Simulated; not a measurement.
# Ti, response to strain

The parent structure is Ti in the hcp (Mg type) structure (space group P6_3/mmc, No. 194; a = 2.902 Å, c = 4.593 Å; relaxed with 0.1 eV smearing). Axes: x lies along a and z along c of the hexagonal cell.

Strains are applied to the cell and any free atomic positions relax; under biaxial strain the out-of-plane vector relaxes too.

Calculations: unnamed code, PBEsol, PAW, cutoff 420 eV, no spin-orbit coupling.

Candidates:
(a) biaxial strain −1.50 %, plane normal [001], relaxed out of plane
(b) biaxial strain −0.50 %, plane normal [001], relaxed out of plane
(c) biaxial strain −2.50 %, plane normal [001], relaxed out of plane
(d) biaxial strain −3.00 %, plane normal [001], relaxed out of plane

Question: Order them by out-of-plane strain, lowest first.

Answer: (b) biaxial strain −0.50 %, plane normal [001], relaxed out of plane (+0.42 %), (a) biaxial strain −1.50 %, plane normal [001], relaxed out of plane (+1.30 %), (c) biaxial strain −2.50 %, plane normal [001], relaxed out of plane (+2.22 %), (d) biaxial strain −3.00 %, plane normal [001], relaxed out of plane (+2.71 %)

Whether these cells are dynamically stable was not tested. All final runs are without spin polarisation.
